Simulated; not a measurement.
**Band edges of zincblende GaN (F-43m) under hydrostatic pressure**

Cell and atoms are relaxed with PBEsol to each stress (compression positive); bands and masses by PBEsol, rigid bands (plane waves, PAW, scalar-relativistic).

GaN has the cubic space group F-43m (No. 216), the zinc blende structure, Pearson symbol cF8. Conventional cell: a = 4.4981 Å, b = 4.4981 Å, c = 4.4981 Å, α = 90.00°, β = 90.00°, γ = 90.00°. Ga on 4a is surrounded by 4 N at 1.948 Å (tetrahedral). N on 4c is surrounded by 4 Ga at 1.948 Å (tetrahedral). (Neighbours: up to the widest gap in distance over summed covalent radii, below 1.35, at either atom; cation-cation and far metal-metal contacts left out.)
(The calculation used a cell of 2 atoms; values per cell refer to that cell.)

| stress (GPa) | ln(V/V₀) (%) | gap (eV) | mean mₑ* |
|---|---|---|---|
| -2.00 | 1.08 | 1.633 | 0.162 |
| 0 | 0 | 1.703 | 0.167 |
| 5.00 | -2.52 | 1.861 | 0.179 |
| 15.00 | -6.86 | 2.138 | 0.20 |

 Masses are conductivity masses at 300 K in electron masses, harmonic means over x, y and z.

Problem. Estimate the bulk modulus from the two loads next to zero.

Solution. B ≈ −Δp/Δln V = 7.00 GPa/3.60 % = 194 GPa (PBEsol), a mean over this interval.

Problem. How fast does the gap move on either side of zero load?

Solution. Under tension, (1.633 − 1.703) eV over -2.00 GPa = 35 meV/GPa, or about -6.5 eV per unit ln V; under compression, (1.861 − 1.703) eV over 5.00 GPa = 32 meV/GPa, or about -6.3 eV per unit ln V. The two slopes part by 3 meV/GPa; gaps are resolved to about 0.01 eV, which allows 7 meV/GPa, so these rows don't tell them apart.

Masses are those of dilute carriers in rigid bands with one relaxation time, without polarons. Third decimals of gaps are kept for the arithmetic. Spin-orbit coupling is left out; it splits the top of the valence band and so changes the gap and its response. Every relaxation keeps the zincblende phase (space group F-43m under this load), so a transition, a distortion that breaks the symmetry or fracture can't show.

GaN (F-43m) is not the form stable at room temperature and pressure; it is a metastable, high-pressure, high- or low-temperature or hypothetical form.
